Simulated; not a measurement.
The reference is PbO (space group P4/nmm, No. 129; a = 3.970 Å, c = 4.705 Å). Axes: x, y, z lie along a, b, c of the conventional cell.

Level of theory: PBEsol-D3(BJ) (plane waves to 420 eV, PAW, without spin-orbit coupling).

It is then changed as follows: uniaxial strain ε_xx = +2.40 %, all other strain components held at zero, atoms relaxed at fixed cell.

### Question
Predict the stress tensor and what it implies for the stiffness.

### Answer
Stress of the strained cell less that of the base (GPa, compression positive):
```
  -1.83    0.00    0.00
   0.00   -1.76    0.00
   0.00    0.00   -0.56
```

Then −Δσ_ii/ε with ε = 0.0240 gives secant stiffness values (nonlinear terms included at this strain): C11 ≈ 76 GPa, C12 ≈ 73 GPa and C13 ≈ 23 GPa.

Stability against distortions was not tested.

The program is a quantum-chemistry and plane-wave code.
